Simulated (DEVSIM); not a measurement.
Structure: Pd/Ta2O5/p-Si capacitor, at 300 K.

| layer (left to right) | material | thickness (nm) | Na (cm⁻³) |
|---|---|---|---|
| 1 | Ta2O5 | 6.50 | - |
| 2 | Si | 8800 | 4.3e15 |

Metal gate on the left, work function 5.2 eV. Fixed charge at the semiconductor interface -5.5e11 cm⁻² (in units of +e); interface traps 1e10 cm⁻² eV⁻¹, uniform in energy, neutral level at 0.7 of the gap above the valence band.

This is a model device: material constants are rounded textbook-type values typed into the input, and sizes, dopings and lifetimes were drawn at random. Values at 300 K.

```csv
parameter,Ta2O5,Si
gap (eV),4.4,1.124
affinity (eV),3.3,4.05
permittivity,24,11.7
Nc (cm⁻³),-,2.86e19
Nv (cm⁻³),-,3.1e19
```

Model (solved in DEVSIM): 1D Poisson equation in equilibrium, Boltzmann statistics, complete ionisation; no quantum confinement or tunnelling. Metal contacts follow the ideal Schottky-Mott rule: no Fermi-level pinning, no interface dipoles.

Q: Tabulate band edges, carrier densities and field at 0.7 V on the gate.

A: Energies count from the Fermi level of the right contact; mesh points crowd at the junctions.

```
x (μm)    Ec (eV)  Ev (eV)  n (cm⁻³)  p (cm⁻³)  field (V/cm)
--------  -------  -------  --------  --------  ------------
0.000       1.200   -3.200     < 1e2     < 1e2         52000
0.001310    1.207   -3.193     < 1e2     < 1e2         52000
0.003568    1.219   -3.181     < 1e2     < 1e2         52000
0.005553    1.229   -3.171     < 1e2     < 1e2         52000
0.007204    0.486   -0.638    2.0e11     5.9e8         23000
0.009691    0.491   -0.633    1.6e11     7.3e8         22000
0.01584     0.505   -0.619    9.4e10     1.2e9         22000
0.03859     0.553   -0.571    1.5e10     8.0e9         20000
0.08292     0.637   -0.487     5.6e8    2.1e11         18000
0.1864      0.783   -0.341   2000000    5.9e13         11000
0.4423      0.891   -0.233     31000    3.7e15           570
1.389       0.894   -0.230     27000    4.3e15           ≈ 0
3.233       0.894   -0.230     27000    4.3e15           ≈ 0
6.160       0.894   -0.230     27000    4.3e15           ≈ 0
7.971       0.894   -0.230     27000    4.3e15           ≈ 0
8.461       0.894   -0.230     27000    4.3e15           ≈ 0
8.659       0.894   -0.230     27000    4.3e15           ≈ 0
8.746       0.894   -0.230     27000    4.3e15           ≈ 0
8.788       0.894   -0.230     27000    4.3e15           ≈ 0
8.799       0.894   -0.230     27000    4.3e15           ≈ 0
8.804       0.894   -0.230     27000    4.3e15           ≈ 0
8.806       0.894   -0.230     27000    4.3e15           ≈ 0
```
